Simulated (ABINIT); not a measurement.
# A short convergence ladder for NaTl (Fd-3m, 4 atoms in the cell)

```
CELL_PARAMETERS angstrom
      0.00000     3.75057     3.75057
      3.75057     0.00000     3.75057
      3.75057     3.75057     0.00000
ATOMIC_POSITIONS crystal
  Na 0.50000 0.50000 0.50000
  Na 0.75000 0.75000 0.75000
  Tl 0.00000 0.00000 0.00000
  Tl 0.25000 0.25000 0.25000
```

Base method: LDA (PW92), norm-conserving pseudopotentials (PseudoDojo nc-sr-04 LDA standard) (plane waves; ABINIT).

Base settings: pseudos = [Na.upf, Tl.upf]; ecut = 44 Ha; occopt = 7; tsmear = 0.00367493 Ha; ngkpt = 4 4 4; nshiftk = 1; shiftk = 0 0 0; potentials = PseudoDojo nc-sr-04 LDA standard; nband = 29; kptopt = 1.

Core times come from one kind of shared machine, to one figure; runs under 30 s give none.

**The force threshold of a relaxation**

On NaTl (R3m, 4 atoms in the cell): one atom moved by 0.15 angstrom.

In this ladder: toldfe = default; tolvrs = 1e-11; ionmov = 22; ntime = 40.

The mesh stays at the base's, so the ladder's end is converged at best in this setting alone.

Only quantities that move along the ladder and can be compared are tabulated.

```csv
tolmxf,free energy less the last step's (meV/atom),largest force left (eV/Å),relaxation steps,core time / last (rough)
0.00389 Ha/bohr,3.45,0.1828,1,0.1
0.000972 Ha/bohr,0.03,0.0163,6,0.8
0.000389 Ha/bohr,0.03,0.0163,6,0.7
9.72e-05 Ha/bohr,0.00,0.0046,7,1
```

Coarsest tolmxf that holds the free energy within 1 meV/atom of the last step, with all finer ones: 0.000972 Ha/bohr; the step before is off by 3.5 meV/atom, since the starting forces already pass its threshold and no atom is moved.

Coarsest tolmxf that leaves no force above 0.02 eV/Å, with all finer ones: 0.000972 Ha/bohr; the step before leaves 0.1828 eV/Å.

On the base run: the starting cell comes from a database of computed structures (which also holds hypothetical and non-ambient phases and stackings), without a prior relaxation at this level. Its lattice was rescaled by up to half a per cent.
